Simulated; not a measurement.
Band-edge transport in semiconductors and insulators: ZnSe (F-43m) under several functionals (unnamed code with spin-orbit coupling). The PBE cell:

```yaml
crystal:
  lattice:
    - [0.00000, 2.86630, 2.86630]
    - [2.86630, 0.00000, 2.86630]
    - [2.86630, 2.86630, 0.00000]
  atoms:
    - { symbol: Zn, position: [0.00000, 0.00000, 0.00000] }
    - { symbol: Se, position: [0.75000, 0.75000, 0.75000] }
```

```tsv
Functional	cell relaxed with	volume (Å³/atom)	band gap	electron conductivity mass	hole conductivity mass	Seebeck coefficient, n-type 1e19 cm⁻³
PBE	PBE	23.55	1.03 eV	0.098 mₑ	0.72 mₑ	-63 μV/K
PBEsol	PBEsol	22.35	1.11 eV	0.100 mₑ	0.66 mₑ	-64 μV/K
r2SCAN	r2SCAN	22.73	1.74 eV	0.133 mₑ	0.68 mₑ	-81 μV/K
HSE06	PBEsol	22.35	…	…	…	…
```

Task: Given the cheaper levels, estimate the HSE06 row.

Result: 
- HSE06, band gap: 2.35 eV
- HSE06, electron conductivity mass: 0.142 mₑ
- HSE06, hole conductivity mass: 0.64 mₑ
- HSE06, Seebeck coefficient, n-type 1e19 cm⁻³: -86 μV/K

For the band gap, PBE gives 1.03 eV and HSE06 2.35 eV: PBE lies 56 % below.

The PBE and HSE06 rows stand on cells whose volumes differ by 5.4 %, so the difference holds the effect of the cell as well as that of the functional.

Masses are for dilute carriers at 300 K, harmonic means over directions unless an axis is named. Seebeck coefficients are for the stated density at 300 K, with one relaxation time for all states and whether or not that doping can be reached.
